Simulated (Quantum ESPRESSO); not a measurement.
# Input and output of a self-consistent single point for C (P6_3/mmc, 4 atoms in the cell) (Quantum ESPRESSO)

Method of the run: PBE, SSSP 1.1.2 precision (PBE) pseudopotentials (plane waves; Quantum ESPRESSO).

Input as run:

```fortran
&control
   calculation = 'scf'
   prefix = 'c'
   outdir = './out'
   pseudo_dir = './'
   tprnfor = .true.
   tstress = .true.
/
&system
   ibrav = 4
   A = 2.4236192176
   C = 7.6649560000
   nat = 4
   ntyp = 1
   ecutwfc = 55
   ecutrho = 440
   occupations = 'smearing'
   smearing = 'gauss'
   degauss = 0.0099958
/
&electrons
   conv_thr = 1.0d-10
   mixing_beta = 0.4
/
ATOMIC_SPECIES
C     12.0110  C.pbe-n-kjpaw_psl.1.0.0.UPF
ATOMIC_POSITIONS angstrom
C     0.0000000000    0.0000000000    1.9162390000
C     0.0000000000    0.0000000000    5.7487170000
C     0.0000000000    1.3992772077    1.9162390000
C     1.2118096088    0.6996386038    5.7487170000
K_POINTS automatic
12 12 4  0 0 0
```

Output, abridged:

```
     file C.pbe-n-kjpaw_psl.1.0.0.UPF: wavefunction(s)  2S 2P renormalized
     G-vector sticks info
     --------------------
     sticks:   dense  smooth     PW     G-vecs:    dense   smooth      PW
     Sum         649     313     97                41125    14433    2547

     bravais-lattice index     =            4
     lattice parameter (alat)  =       4.5800  a.u.
     unit-cell volume          =     263.1272 (a.u.)^3
     number of atoms/cell      =            4
     number of atomic types    =            1
     number of electrons       =        16.00
     number of Kohn-Sham states=           12
     kinetic-energy cutoff     =      55.0000  Ry
     charge density cutoff     =     440.0000  Ry
     scf convergence threshold =      1.0E-10
     mixing beta               =       0.4000
     number of iterations used =            8  plain     mixing
     Exchange-correlation= SLA  PW   PBX  PBC
                           (   1   4   3   4   0   0   0)

     crystal axes: (cart. coord. in units of alat)
               a(1) = (   1.000000   0.000000   0.000000 )
               a(2) = (  -0.500000   0.866025   0.000000 )
               a(3) = (   0.000000   0.000000   3.162607 )

     reciprocal axes: (cart. coord. in units 2 pi/alat)
               b(1) = (  1.000000  0.577350 -0.000000 )
               b(2) = (  0.000000  1.154701  0.000000 )
               b(3) = (  0.000000 -0.000000  0.316195 )

     ./C.pbe-n-kjpaw_psl.1.0.0.UPF
     Pseudo is Projector augmented-wave + core cor, Zval =  4.0
     Shape of augmentation charge: PSQ
     Using radial grid of 1073 points,  4 beta functions with:
     Q(r) pseudized with 0 coefficients

     atomic species   valence    mass     pseudopotential
     C                 4.00    12.01100     C ( 1.00)

     24 Sym. Ops., with inversion, found (12 have fractional translation)

   Cartesian axes

     site n.     atom                  positions (alat units)
         1        C      tau(   1) = (   0.0000000   0.0000000   0.7906518  )
         2        C      tau(   2) = (   0.0000000   0.0000000   2.3719555  )
         3        C      tau(   3) = (   0.0000000   0.5773503   0.7906518  )
         4        C      tau(   4) = (   0.5000000   0.2886751   2.3719555  )

     number of k points=    57  Gaussian smearing, width (Ry)=  0.0100
                       cart. coord. in units 2pi/alat
        k(    1) = (   0.0000000   0.0000000   0.0000000), wk =   0.0034722
        k(    2) = (   0.0000000   0.0000000   0.0790487), wk =   0.0069444
        k(    3) = (   0.0000000   0.0000000  -0.1580974), wk =   0.0034722
   [... 54 lines left out ...]

     Dense  grid:    41125 G-vectors     FFT dimensions: (  32,  32, 100)

     Smooth grid:    14433 G-vectors     FFT dimensions: (  24,  24,  72)

     Initial potential from superposition of free atoms

     starting charge      15.9998, renormalised to      16.0000

     Self-consistent Calculation

     iteration #  1     ecut=    55.00 Ry     beta= 0.40
     Davidson diagonalization with overlap
     ethr =  1.00E-02,  avg # of iterations =  3.0

     total energy              =     -73.78682185 Ry
     estimated scf accuracy    <       0.42714076 Ry

     iteration #  2     ecut=    55.00 Ry     beta= 0.40
     Davidson diagonalization with overlap
     ethr =  2.67E-03,  avg # of iterations =  1.4

     total energy              =     -73.75017865 Ry
     estimated scf accuracy    <       0.09252953 Ry

     iteration #  3     ecut=    55.00 Ry     beta= 0.40
     Davidson diagonalization with overlap
     ethr =  5.78E-04,  avg # of iterations =  4.6

     total energy              =     -73.76736846 Ry
     estimated scf accuracy    <       0.00250036 Ry

   [... 5 blocks of this kind left out ...]

     iteration #  9     ecut=    55.00 Ry     beta= 0.40
     Davidson diagonalization with overlap
     ethr =  3.70E-11,  avg # of iterations =  2.2

     total energy              =     -73.76740523 Ry
     estimated scf accuracy    <          1.4E-10 Ry

     iteration # 10     ecut=    55.00 Ry     beta= 0.40
     Davidson diagonalization with overlap
     ethr =  8.77E-13,  avg # of iterations =  2.6

     End of self-consistent calculation

          k = 0.0000 0.0000 0.0000 (  1847 PWs)   bands (ev):

   -14.0024 -13.9069  -2.4279  -1.5067   2.9656   2.9656   2.9694   2.9694
     9.2549  13.6853  14.6665  14.6678

          k = 0.0000 0.0000 0.0790 (  1840 PWs)   bands (ev):

   -13.9887 -13.9211  -2.3066  -1.6579   2.9662   2.9662   2.9688   2.9688
     9.7293  12.6756  14.6686  14.6696

   [... 55 blocks of this kind left out ...]

     the Fermi energy is     5.9884 ev

!    total energy              =     -73.76740523 Ry
     estimated scf accuracy    <          3.7E-12 Ry
     smearing contrib. (-TS)   =      -0.00020587 Ry
     internal energy E=F+TS    =     -73.76719936 Ry

     The total energy is F=E-TS. E is the sum of the following terms:
     one-electron contribution =     -22.31556995 Ry
     hartree contribution      =      18.92231623 Ry
     xc contribution           =     -18.70923397 Ry
     ewald contribution        =     -26.98983345 Ry
     one-center paw contrib.   =     -24.67487823 Ry

     convergence has been achieved in  10 iterations

     Forces acting on atoms (cartesian axes, Ry/au):

     atom    1 type  1   force =     0.00000000    0.00000000    0.00000000
   [... zero for the other atoms too ...]

     Total force =     0.000000     Total SCF correction =     0.000000

          total   stress  (Ry/bohr**3)                   (kbar)     P=      139.50
   0.00141025  -0.00000000   0.00000000          207.46       -0.00        0.00
  -0.00000000   0.00141025   0.00000000           -0.00      207.46        0.00
   0.00000000   0.00000000   0.00002431            0.00        0.00        3.58

   JOB DONE.
```

The run converged in 10 iterations.

The starting cell comes from a database of computed structures (which also holds hypothetical and non-ambient phases and stackings), without a prior relaxation at this level. Its lattice was rescaled by a random factor within 2.5 % of one. With a pressure of about 14 GPa the cell is away from its equilibrium volume at this level.
